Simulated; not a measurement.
## B: pressure series

Take B in the α-gallium structure (space group Cmce, No. 64; a = 2.9254 Å, b = 5.3063 Å, c = 3.2489 Å) as the base. This is a dense, metallic high-pressure form, not the icosahedral boron found at ambient pressure.

Cell and atoms are relaxed at each pressure.

Calculations: PBEsol, PAW, 420 eV (no SOC).

```json
[
 {"P (GPa)": "-2.00", "V (Å³/atom)": "6.352"},
 {"P (GPa)": "-1.00", "V (Å³/atom)": "6.328"},
 {"P (GPa)": "0.30", "V (Å³/atom)": "6.297"},
 {"P (GPa)": "0.70", "V (Å³/atom)": "6.288"},
 {"P (GPa)": "1.49", "V (Å³/atom)": "6.270"},
 {"P (GPa)": "3.00", "V (Å³/atom)": "6.236"},
 {"P (GPa)": "4.98", "V (Å³/atom)": "6.192"},
 {"P (GPa)": "7.50", "V (Å³/atom)": "6.139"},
 {"P (GPa)": "10.00", "V (Å³/atom)": "6.088"}
]
```

A third-order Birch–Murnaghan fit to these points gives V₀ = 6.30 Å³/atom, B₀ = 270 GPa and B₀′ = 3.5. At P = 10 GPa the volume is 96.6 % of V₀.

Each relaxation kept the symmetry of its starting cell; stability was not tested.
